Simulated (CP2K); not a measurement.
## A worked fit of the energy against the mesh, with one run withheld: InP (R3m, 2 atoms in the cell)

```xyz
2
Lattice="4.1383 0.0000 0.0000 2.0691 3.5838 0.0000 2.0691 1.1946 3.3789" Properties=species:S:1:pos:R:3 pbc="T T T"
In     0.0408     0.0236     0.0167
P      2.0691     1.1946     0.8447
```

Method: LDA (Pade form), GPW, DZVP-MOLOPT-SR-GTH basis, GTH-PADE potentials (GTH_POTENTIALS) (CP2K).

Base settings: CUTOFF = 500 Ry; REL_CUTOFF = 40 Ry; SMEAR/METHOD = FERMI_DIRAC; ELECTRONIC_TEMPERATURE = 232.09 K; KPOINTS/SCHEME = MONKHORST-PACK 3 3 3; XC_FUNCTIONAL = PADE; In/BASIS_SET = DZVP-MOLOPT-SR-GTH; In/POTENTIAL = GTH-PADE-q13; P/BASIS_SET = DZVP-MOLOPT-SR-GTH; P/POTENTIAL = GTH-PADE-q5.

The last step of the ladder, which sets the zero, is KPOINTS/SCHEME = MONKHORST-PACK 15 15 15. All meshes contain Gamma: the even ones were run with GAMMA_CENTERED = T, as they would otherwise be shifted off it.

The starting cell has typed, rounded lattice constants, without a prior relaxation at this level. Its lattice was rescaled by up to half a per cent. One atom was moved a little off its site on purpose. Values carry the incompleteness of an atom-centred basis.

In a gapped crystal the sum over the mesh converges exponentially with the size of the supercell that the mesh stands for: ln(ΔF) = a + b·N.

| KPOINTS/SCHEME | divisions along the first axis | F less the last step's (meV/atom) | ln of it |
|---|---|---|---|
| MONKHORST-PACK 4 4 4 | 4 | 63.13 | 4.145 |
| MONKHORST-PACK 5 5 5 | 5 | 21.01 | 3.045 |
| MONKHORST-PACK 6 6 6 | 6 | ? | ? |
| MONKHORST-PACK 7 7 7 | 7 | 3.22 | 1.169 |
| MONKHORST-PACK 8 8 8 | 8 | 1.42 | 0.351 |

**Question.** Fit the line to the 4 rows given and predict the withheld one.

**Answer.** Means: x̄ = 6.0000, ȳ = 2.1775. Σ(x − x̄)(y − ȳ) = -9.464 and Σ(x − x̄)² = 10.00, so b = -0.9464 and a = ȳ − b·x̄ = 7.8559; each further division cuts the miss by a factor of 2.6. The largest residual of the fitted rows is 0.079. At x = 6 the line gives 2.178, that is 8.83 meV/atom. The run gave 7.85 meV/atom, a miss of 0.98 meV/atom (12 %). The table is a window of a longer ladder. The rows were chosen because the form fits them, the withheld one included, so this shows the method and is no test of the form.

Left out of this page: 6 runs of the series outside the window shown, repeating another row's setting, or not comparable.
